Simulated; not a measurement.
**tetragonal BaTiO3 (1 0 0) on germanium (0 0 1) (film strained to the substrate, faces as cut)**

A periodic stack without vacuum, tetragonal BaTiO3 (1 0 0) on germanium (0 0 1) (film strained to the substrate, faces as cut): substrate slab Ge12, film Ba3O7Ti2, surface cells [[1, 0], [1, 1]] and [[0, 1], [-1, 0]], film strained by -3.1 and +2.2 %, faces Ge/Ge and BaO/BaO as cut (like faces can put a slab off its formula).

The start was prepared with a machine-learned potential, and the result is one local minimum, with the in-plane cell held and forces under 0.04 eV/Å; the film can end far from its bulk form.

All values below come from PBE (plane waves to 420 eV, PAW). No spin–orbit coupling; PBE gaps are too small against experiment. Its k-point mesh 6×6×1, Fermi–Dirac width 0.05 eV.

```
Quantity                                                                                           Result
--------------------------------------------------------------------------------  -----------------------
interface area                                                                                    16.6 Å²
period                                                                                            27.34 Å
gaps between the outermost planes at the two interfaces                                   1.98 and 1.98 Å
Ba–Ge contacts across the interfaces within 1.22 times the sum of covalent radii          10, mean 3.52 Å
Ge–O contacts across the interfaces within 1.22 times the sum of covalent radii            2, mean 2.06 Å
spin-polarised check at this geometry                                             falls back to no moment
```

```yaml
crystal:
  lattice:
    - [4.07140, -0.00058, 0.12057]
    - [-0.00069, 4.07267, 0.04824]
    - [-0.81820, 1.70472, 27.34766]
  atoms:
    - { symbol: Ge, position: [0.06628, 0.09434, 0.07991] }
    - { symbol: Ge, position: [0.56621, 0.35328, 0.03653] }
    - { symbol: Ge, position: [0.56394, 0.55595, 0.18660] }
    - { symbol: Ge, position: [0.06384, 0.56889, 0.13375] }
    - { symbol: Ge, position: [0.06428, 0.00006, 0.29195] }
    - { symbol: Ge, position: [0.56417, 0.02945, 0.23926] }
    - { symbol: Ge, position: [0.56420, 0.45042, 0.39731] }
    - { symbol: Ge, position: [0.06419, 0.47376, 0.34462] }
    - { symbol: Ge, position: [0.06385, 0.88439, 0.50283] }
    - { symbol: Ge, position: [0.56387, 0.92436, 0.44998] }
    - { symbol: Ge, position: [0.56591, 0.57147, 0.60005] }
    - { symbol: Ge, position: [0.06592, 0.35609, 0.55667] }
    - { symbol: Ba, position: [0.06958, 0.94631, 0.67337] }
    - { symbol: O, position: [0.55997, 0.39680, 0.67239] }
    - { symbol: Ba, position: [0.07473, 0.85877, 0.81829] }
    - { symbol: Ti, position: [0.58705, 0.40966, 0.74508] }
    - { symbol: O, position: [0.04937, 0.38143, 0.74468] }
    - { symbol: O, position: [0.55929, 0.34016, 0.81828] }
    - { symbol: O, position: [0.55983, 0.86700, 0.74482] }
    - { symbol: Ba, position: [0.06980, 0.80165, 0.96319] }
    - { symbol: Ti, position: [0.58711, 0.33655, 0.89150] }
    - { symbol: O, position: [0.04952, 0.30800, 0.89189] }
    - { symbol: O, position: [0.56027, 0.25126, 0.96420] }
    - { symbol: O, position: [0.56004, 0.79365, 0.89175] }
```
